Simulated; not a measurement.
## CdSe (model structure, within 0.1 Å of Fm-3m, No. 225, 8 atoms in the cell): properties by level of theory

```tsv
level (code)	equilibrium volume per atom (Å³/atom)	enthalpy of formation (eV/atom)
PBE	[?]	[?]
PBEsol	[?]	-0.479
PBE-D3(BJ)	22.59	-0.503
```

Question: Complete the blanks.

Answer: 
- PBE, equilibrium volume per atom (Å³/atom): 23.61
- PBE, enthalpy of formation (eV/atom): -0.485
- PBEsol, equilibrium volume per atom (Å³/atom): 22.28

The program's density-functional and Hartree–Fock values are scalar-relativistic unless marked +SOC, with PAW data made under PBE.

Computed values are for the static lattice.

A model structure was made by putting elements into a prototype or built by hand; it is no filed structure, need not be a known phase, and can be a saddle point held by its symmetry.
